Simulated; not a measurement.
Base system: InP in the zinc blende structure (space group F-43m, No. 216; a = 5.9595 Å). Axes: x, y, z lie along the cube axes.

It is then changed as follows: compressive biaxial strain of 2.08 % in the plane normal to [111], as in epitaxy on a mismatched substrate; the out-of-plane cell vector and the atoms relax.

Computed with PBE, no SOC.

Question: Give the band edges at the high-symmetry points of the new zone, measured from its valence-band maximum.

Answer: 
```
point  valence edge (eV)  conduction edge (eV)
-----  -----------------  --------------------
Γ                   0.00                  0.51
T                  -0.89                  1.66
H₂                 -2.89                  4.02
H₀                 -2.89                  4.02
L                  -0.98                  1.28
S₀                 -2.04                  2.16
S₂                 -2.04                  2.16
F                  -2.21                  1.67
```

The gap is 0.51 eV, direct at Γ.

No phonon test of stability was made. k-point labels follow each cell's own Brillouin zone.
